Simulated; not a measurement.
This concerns the formation energy of V_Mg in Mg (hcp, P6₃/mmc). Reaction: 35 Mg (hcp) → cell A.

A: a supercell of 36 sites of Mg (hcp, P6₃/mmc) with one empty Mg site amid 12 Mg; spin state with PBE: run without spin.

Method: PAW, neutral cells at 0 K with nuclei at rest, on structures from PBE. The program runs with its PAW set soft_1. Other levels take these structures. The lattices are those relaxed with PBE, so at other levels the solids can be strained, which adds to the spread. Larger cells are relaxed from a start prepared with the learned potential CHGNet, on a coarser mesh till forces fall under 0.03 eV/Å, which some starts already meet. A dispersion term (D3(BJ), or D4 for r2SCAN) was computed beside these levels and is taken off wherever the name lacks it. Space groups of crystals are read within 0.01 Å. Mesh and cell size may move defect energies by 0.1 eV or more. Cell A has symmetry P-6m2 within 0.02 Å and got no random move, so less symmetric positions, which may lie lower, weren't tried.

Measured vacancy formation enthalpy: 0.73 eV (midpoint of the printed range; as tabulated in Houze and co-workers, 2007, arXiv:0708.0075). It comes from high temperatures and an isolated vacancy, so it sets the scale and ranks no level.

### Question
What do the levels (PBE, LDA, PBEsol, RPBE, r2SCAN) give beside the measured value?

### Answer
| Level | computed (eV) | computed less measured |
|---|---|---|
| PBE | 0.79 | 0.06 |
| LDA | 0.89 | 0.16 |
| PBEsol | 0.87 | 0.14 |
| RPBE | 0.73 | 0.00 |
| r2SCAN | 0.93 | 0.20 |

The levels shown span 0.20 eV, from RPBE (0.73) to r2SCAN (0.93).
